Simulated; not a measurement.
Related cells compared by their work function (top / bottom face where they differ).

Cell A: a slab of W (bcc, Im-3m) cut along (110), 7 atoms, oblique cell of 3.18 × 2.76 Å (7.2 Å²), symmetry Cmmm within 0.02 Å, 13.4 Å thick under 16 Å of vacuum, in-plane vectors held at the crystal's; planes from bottom to top: W × 7; all atoms within 0.5 Å of the crystal's sites, in a cell too small to show a reconstruction; spin state with PBE: run without spin, k-point mesh 18×20×1.
```
W
1.0
    3.18370     0.00000     0.00000
    1.59185     2.25122     0.00000
    0.00000     0.00000    29.50731
W
7
Direct
  0.00000   0.00000   0.27363
  0.50000   0.00000   0.34718
  0.00000   0.00000   0.42371
  0.50000   0.00000   0.50000
  0.00000   0.00000   0.57629
  0.50000   0.00000   0.65282
  0.00000   0.00000   0.72637
```

Cell B: a slab of W (bcc, Im-3m) cut along (110), 8 atoms, oblique cell of 3.18 × 2.76 Å (7.2 Å²), symmetry Cm within 0.02 Å, 14.5 Å thick under 16 Å of vacuum, in-plane vectors held at the crystal's; planes from bottom to top: W × 7 | H; added, foreign or displaced atoms, above the top plane: H bound to 3 W at 1.90–2.05 Å; spin state with PBE: run without spin, k-point mesh 18×20×1.
```
W7H
1.0
    3.18370     0.00000     0.00000
    1.59185     2.25122     0.00000
    0.00000     0.00000    30.46560
W H
7 1
Direct
  0.00005   0.99985   0.26444
  0.50021   0.99958   0.33565
  0.00011   0.99978   0.40981
  0.49996   0.00010   0.48372
  0.00064   0.99871   0.55766
  0.50267   0.99472   0.63164
  0.01272   0.97447   0.70427
  0.35864   0.28279   0.74012
```

All numbers come from an electronic-structure code, plane waves with PAW, the program's default PAW set, cutoff 420 eV, 500 eV for r2SCAN. The structures are at rest with PBE, within the held lattices; other levels are single points on them. Neutral cells; Fermi-Dirac smearing of at most 0.10 eV in the solids, energies taken to zero width. The lattices are those relaxed with PBE, so at other levels the solids can be strained, which adds to the spread. The structures are the rest points that the relaxations reached, not proven lowest. Spin-orbit coupling is left out. No correction for cell size. A dispersion term ran beside these levels; it doesn't touch the electrons. Vacuum level less Fermi level; the slabs are metallic.

What does r2SCAN give for the work function (top / bottom face where they differ) of each cell (eV)?


| cell | r2SCAN |
|---|---|
| A | 4.87 |
| B | 4.36 / 4.86 |

With r2SCAN the top face's value of A exceeds that of B by 0.51 eV.

And at the other levels?


```json
[
 {"cell": "A", "PBE": "4.80"},
 {"cell": "B", "PBE": "4.38 / 4.79"}
]
```

With PBE the top face's value of A exceeds that of B by 0.42 eV.
